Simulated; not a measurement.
Consider TiSi$_{2}$ (space group Cmcm, No. 63).

```yaml
crystal:
  lattice:
    - [1.77307, -6.78170, 0.00000]
    - [1.77307, 6.78170, 0.00000]
    - [0.00000, 0.00000, 3.57984]
  atoms:
    - { symbol: Si, position: [0.94083, 0.05917, 0.75000] }
    - { symbol: Si, position: [0.05917, 0.94083, 0.25000] }
    - { symbol: Si, position: [0.25028, 0.74972, 0.75000] }
    - { symbol: Si, position: [0.74972, 0.25028, 0.25000] }
    - { symbol: Ti, position: [0.60319, 0.39681, 0.75000] }
    - { symbol: Ti, position: [0.39681, 0.60319, 0.25000] }
```

Cartesian axes are those of the cell as printed.

Method: plane-wave PAW DFT at the PBE level (unnamed code 420 eV), no spin-orbit coupling.

Strains are applied to the cell and any free atomic positions relax; under biaxial strain the out-of-plane vector relaxes too.

One change was made to it. Results:

The pressure (mean of the normal stresses, compression positive) goes from zero to 2.5 GPa; the volume per atom falls by 0.305 Å³ to 14.04 Å³; the band gap stays zero.

Which of these changes matches the shifts?
A. biaxial strain +4.80 %, plane normal [001], relaxed out of plane
B. biaxial strain −1.46 %, plane normal [001], relaxed out of plane
C. uniaxial strain ε_zz = −2.81 %

B, biaxial strain −1.46 %, plane normal [001], relaxed out of plane. For comparison, the pressure in the other runs: uniaxial strain ε_zz = −2.81 % gives 4.7 GPa; biaxial strain +4.80 %, plane normal [001], relaxed out of plane gives -6.5 GPa.

Without a gap, meshes like the base's 14×14×13 leave anisotropic stresses uncertain by several tenths of a GPa, and small strain energies with them. No phonon test of stability was made. The final runs are not spin-polarised.
